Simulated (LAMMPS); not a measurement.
Dislocation glide with the stress varied; first case: a periodic row of edge dislocations in Ni (fcc), 136 Å apart on the (111) plane, under a shear stress of 50 MPa at 300 K (19620 atoms).

Model: classical MD, pair style eam, the elements' _u3.eam files (universal-3 set of Foiles, Baskes and Daw); code LAMMPS.

```tsv
stress (MPa)	speed	drag
50	828 ± 10 m/s	1.5e-5 Pa s
100	1530 ± 13 m/s	1.6e-5 Pa s
200	1860 ± 2 m/s	2.7e-5 Pa s
```

Caution: at such speeds drag grows with speed, so τ b / v is not the low-speed coefficient.

The ± values are statistical; the model's systematic error is not in them.
